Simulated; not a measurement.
Input:

```
CELL_PARAMETERS angstrom
      5.59795     0.00000     0.00000
      0.00000     5.59795     0.00000
      0.00000     0.00000     5.78449
ATOMIC_POSITIONS crystal
  Cs 0.00000 0.00000 0.00000
  Pb 0.50000 0.50000 0.50000
  Cl 0.50000 0.00000 0.50000
  Cl 0.00000 0.50000 0.50000
  Cl 0.50000 0.50000 0.00000
```

No spin polarisation.

Level of theory: plane-wave PAW DFT at the PBE level (unnamed code 420 eV), spin-orbit coupling left out. k-mesh 6×6×6 (Γ-centred); smearing 0.05 eV (Fermi–Dirac).

Question: What is the computed gap character?

Answer: Direct at A.

Question: What mean in-plane stress (compression positive) does the calculation give?

Answer: +1.5 GPa.

Question: Estimate the band gap.

Answer: 1.89 eV.

Spin-orbit coupling, missing from the scalar runs, can matter with Pb. The cells carry an imposed strain or load. Stability against distortions was not tested. The cell was made from CsPbCl$_{3}$ in the cubic perovskite structure (space group Pm-3m, No. 221) by this change: biaxial strain −2.40 %, plane normal [001], relaxed out of plane. Many cubic perovskites are stable only at high temperature; tilts and polar distortions were not tested. This is not the structure that CsPbCl3 has at room temperature and ambient pressure.
